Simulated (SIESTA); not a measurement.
Worked example: self-consistent single point of AlNi (Pm-3m, 2 atoms in the cell) in SIESTA.

Method: GGA PBEsol, numerical atomic orbitals DZP, PseudoDojo PBEsol standard norm-conserving potentials (rewritten from UPF to PSML) (SIESTA).

```
AlNi
1.0
    2.85971     0.00000     0.00000
    0.00000     2.85971     0.00000
    0.00000     0.00000     2.85971
Al Ni
1 1
Direct
  0.50000   0.50000   0.50000
  0.00000   0.00000   0.00000
```

Reference input (self-consistent single point, DFT, GGA PBE, numerical atomic orbitals DZP, PseudoDojo PBE standard norm-conserving potentials (rewritten from UPF to PSML)): XC.functional = GGA; XC.authors = PBE; potentials = PseudoDojo PBE standard; PAO.BasisSize = DZP; PAO.EnergyShift = 0.005 Ry; MeshCutoff = 300 Ry; kgrid.MonkhorstPack = 15 15 15; OccupationFunction = MP; OccupationMPOrder = 0; ElectronicTemperature = 136 meV; MaxSCFIterations = 150; SCF.Mixer.Method = Pulay. This run's input differs from it in these lines:

```diff
@@ -1,2 +1,2 @@
-# files in the folder: Al.psml Ni.psml (PseudoDojo PBE standard)
+# files in the folder: Al.psml Ni.psml (PseudoDojo PBEsol standard)
 SystemName  AlNi
@@ -23,3 +23,3 @@
 XC.functional                GGA
-XC.authors                   PBE
+XC.authors                   PBEsol
 PAO.BasisSize                DZP
```

The program printed (abridged):

```
        iscf     Eharris(eV)        E_KS(eV)     FreeEng(eV)     dDmax    Ef(eV) dHmax(eV)
   scf:    1    -4594.530171    -4618.806527    -4618.821655  1.161634 -4.152336 18.204690
   scf:    2    -4617.230333    -4624.253528    -4624.260148  0.282393 -6.331542  8.043461
   scf:    3    -4626.234867    -4625.774722    -4625.783149  0.084240 -5.765015  0.558250
   scf:    4    -4625.575086    -4625.728127    -4625.737059  0.072982 -5.581716  1.718280
   scf:    5    -4625.788391    -4625.792396    -4625.801008  0.018474 -5.734998  0.197460
   scf:    6    -4625.792270    -4625.793188    -4625.801864  0.002974 -5.713336  0.089582
   scf:    7    -4625.793400    -4625.793385    -4625.802041  0.000966 -5.721392  0.009436
   scf:    8    -4625.793383    -4625.793385    -4625.802044  0.000190 -5.720765  0.000361
   scf:    9    -4625.793386    -4625.793385    -4625.802044  0.000008 -5.720811  0.000190
SCF Convergence by DM+H criterion
max |DM_out - DM_in|         :     0.0000076374
max |H_out - H_in|      (eV) :     0.0001902733
SCF cycle converged after 9 iterations

Using DM_out to compute the final energy and forces

siesta: E_KS(eV) =            -4625.7934

siesta: E_KS - E_eggbox =     -4625.7934

siesta: Atomic forces (eV/Ang):
     1   -0.000000    0.000000    0.000000
     2   -0.000000    0.000000   -0.000000
   Tot   -0.000000    0.000000   -0.000000
   Max    0.000000
   Res    0.000000    sqrt( Sum f_i^2 / 3N )
   Max    0.000000    constrained

Stress tensor Voigt[x,y,z,yz,xz,xy] (kbar):       -0.22       -0.22       -0.22       -0.00       -0.00        0.00
(Free)E + p*V (eV/cell)    -4625.7989
Target enthalpy (eV/cell)    -4625.8020

siesta: Program's energy decomposition (eV):
siesta: FreeEng =     -4625.802044

   [... lines left out ...]
siesta: Cell volume =         23.386540 Ang**3
siesta:           0.21756409          0.21756409  kBar
   [... lines left out ...]
               3dz2    3dxz    3dx2-y2
   2 17.340   1.905  -0.349   0.215   2.000   2.000   2.000   0.311   0.311
              0.311   1.888   1.888   1.891   1.888   1.891  -0.148  -0.148

             -0.181  -0.148  -0.181

mulliken: Qtot =       21.000

Mulliken Atomic Populations:
Atom #   charge [q] valence [e]  Species
     1    -0.660348    3.660348  Al
     2     0.660348   17.339652  Ni
 Total     0.000000
```

The run converged in 9 iterations. Against the reference run the pressure goes from 4.80 to 0.02 GPa.

The starting cell comes from a database of computed structures (which also holds hypothetical and non-ambient phases and stackings), without a prior relaxation at this level. Spin polarisation is off. Values carry the incompleteness of an atom-centred basis.

Cost on one core of a shared machine: roughly 50 s.
